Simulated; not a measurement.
A (111) superlattice of 8 double layers of GaP and 4 of InP (both in the zinc blende type), in-plane lattice that of GaP; the cell holds Ga8P12In4. The layers are 25.4 Å (GaP) and 14.4 Å (InP) thick, and the averaged potential energy of an electron has a slope of +0.8 MV/cm × e in GaP.

Computed with PBE (plane waves to 420 eV, PAW). Spin–orbit coupling is left out. Its k-point mesh 9×9×1, Fermi–Dirac width 0.01 eV.

Question: What slope does periodicity ask of InP, and what drop builds up across GaP?

Answer: The potential must return over a period, so the slope in InP is −(+0.8) × 25.4 / 14.4 = -1.4 MV/cm × e if the steps at the two interfaces cancel; the supercell shows -1.2. The drop across GaP is 0.20 eV.
